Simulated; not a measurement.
**The (100) surface of diamond, from a spin-polarised start, 2 pairs of surface atoms bonded, H on all but both atoms of one pair (paired C at depth 0.0 Å) (bottom of the slab: built like the top, H on every dangling bond, free)**

The numbers are results of PBE (plane waves to 420 eV, PAW), not measurements.

Slab: 54 atoms, 12.0 Å thick at the start with caps and adatoms (thin: gaps and levels are the slab's own); k 5x5x1, smearing 0.025 eV, dipole-corrected; 8 atoms held, the rest relaxed; held to the start's symmetry, so lower structures may exist; spin-polarised from one start with parallel moments (other orders not tried), no spin-orbit, no U. The relaxation energy is counted from a built start, with the surface pairs already drawn together and the carbon below them at bulk sites, and covers both faces. It is one candidate, not shown to be the stable structure of the face.

```yaml
energy_released_by_relaxation: 5.95 eV
magnetic_moment_of_the_cell: 0.00 μB
cost: about 30 core-minutes (a rough figure)
```
